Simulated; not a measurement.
Antifluorite Rb2S was calculated with PBE-D3(BJ) (plane waves, PAW).

Numerical settings: plane-wave cutoff 500 eV, 10×10×10 k mesh, Fermi–Dirac smearing 0.05 eV, scalar-relativistic PAW data made under PBE.

Cell (relaxed at this level):

```
CELL_PARAMETERS angstrom
      0.00000     3.85349     3.85349
      3.85349     0.00000     3.85349
      3.85349     3.85349     0.00000
ATOMIC_POSITIONS crystal
  Rb 0.25000 0.25000 0.25000
  Rb 0.75000 0.75000 0.75000
  S  0.00000 0.00000 0.00000
```

Task: Estimate the band gap that the calculation returns.

Result: 
band gap: 2.07 eV (on the SCF k mesh)

Spin–orbit coupling is not included.
